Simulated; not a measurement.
Take a 20-atom supercell of ZnSnO3 (space group R3c, No. 161) at its relaxed geometry as the base.

```
CELL_PARAMETERS angstrom
      5.27804     0.00000     0.00000
      0.00000     6.09456     4.66974
      0.00000    -3.04728     4.66974
ATOMIC_POSITIONS crystal
  Zn 0.00000 0.29504 0.59008
  Zn 0.50000 0.79504 0.09008
  Zn 0.00000 0.79504 0.59008
  Zn 0.50000 0.29504 0.09008
  Sn 0.00000 0.01258 0.02515
  Sn 0.50000 0.51258 0.52515
  Sn 0.00000 0.51258 0.02515
  Sn 0.50000 0.01258 0.52515
  O  0.30259 0.41879 0.82388
  O  0.80259 0.91879 0.32388
  O  0.84185 0.56324 0.67944
  O  0.34185 0.06324 0.17944
  O  0.85555 0.26065 0.98203
  O  0.35555 0.76065 0.48203
  O  0.14445 0.76065 0.98203
  O  0.64445 0.26065 0.48203
  O  0.65815 0.56324 0.17944
  O  0.15815 0.06324 0.67944
  O  0.19741 0.41879 0.32388
  O  0.69741 0.91879 0.82388
```

Level of theory: Kohn–Sham DFT with the PBEsol functional, run with PAW and 420 eV plane waves, without spin-orbit coupling, earlier PAW set.

For the base:

| Property | Result |
|---|---|
| Pressure | 0.0 GPa |
| Gap of the supercell | 1.24 eV |

Modification: one Sn atom is added in an open site at crystal coordinates (0.0833, 0.6667, 0.3333), starting 1.83 Å from the nearest host atom, atoms relaxed at fixed cell, starting from a slightly rattled geometry.

Q: Predict the new largest displacement of a host atom from its site in the perfect cell.

A: The largest displacement of a host atom from its site in the perfect cell comes out as 0.98 Å.

Q: Predict the new pressure.

A: The pressure goes from zero to 25.5 GPa.

Q: Predict the new total moment of the cell.

A: The total moment of the cell comes out as 0.0 μB.

Q: What happens to the gap of the supercell?

A: The gap of the supercell drops by 0.168 eV (1.24 eV → 1.08 eV).

In so small a cell the defect repeats every few ångströms: this is an ordered compound, not a dilute defect. Starting moments died away, wholly or in part, for Sn interstitial (started 1.83 Å from the nearest host atom); another magnetic solution may exist. The defect cell is spin-polarised and ends with 0.0 μB.
